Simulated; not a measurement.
Consider the formation energy of BeS (CsCl type, Pm-3m) from the elements. Reaction: S (Fddd) + Be (hcp) → BeS (CsCl type). The sign is products less reactants. The value is per atom of the solid.

BeS (CsCl type, Pm-3m), 2 atoms in the cell; this is a structure built by hand that this text hasn't matched to a measured one; metallic (partly filled levels) with PBE, k-point mesh 12×12×12 on the run's own vectors.
```yaml
crystal:
  lattice:
    - [2.87511, 0.00000, 0.00000]
    - [0.00000, 2.87511, 0.00000]
    - [0.00000, 0.00000, 2.87511]
  atoms:
    - { symbol: Be, position: [0.00000, 0.00000, 0.00000] }
    - { symbol: S, position: [0.50000, 0.50000, 0.50000] }
```

S (Fddd), 32 atoms in the cell, k-point mesh 4×4×4 on the run's own vectors. Conventional cell: a = 10.3211 Å, b = 12.6924 Å, c = 24.3750 Å, α = β = γ = 90.00°.

Be (hcp, P6₃/mmc), 2 atoms in the cell, k-point mesh 30×30×16 on the run's own vectors. Conventional cell: a = b = 2.2158 Å, c = 3.4965 Å, α = β = 90.00°, γ = 120.00°.

Plane-wave PAW calculations with the program, its default PAW set, cutoff 420 eV, 500 eV for r2SCAN. The structures are at rest with PBE+D3(BJ); other levels are single points on them. Neutral cells; Fermi-Dirac smearing of at most 0.10 eV in the solids, energies taken to zero width. The lattices are those relaxed with PBE+D3(BJ), so at other levels the solids can be strained, which adds to the spread. Larger cells are relaxed from a start prepared with the learned potential CHGNet, on a coarser mesh till forces fall under 0.03 eV/Å, which some starts already meet. A dispersion term (D3(BJ), or D4 for r2SCAN) was computed beside these levels and is taken off wherever the name lacks it. The PAW files were made for PBE and serve at the other functionals too. Space groups of crystals are read within 0.01 Å. Nuclei at rest; no vibrational terms. Cells are local rest points, mostly with their start's symmetry.

**Question.** What value does PBE give?

**Answer.** 0.43 eV/atom, for S (Fddd) + Be (hcp) → BeS (CsCl type).

**Question.** How does the value move with the functional?

**Answer.** 
| Level | value (eV/atom) | less PBE |
|---|---|---|
| r2SCAN | 0.50 | 0.07 |

The levels shown span 0.07 eV/atom, from PBE (0.43) to r2SCAN (0.50).
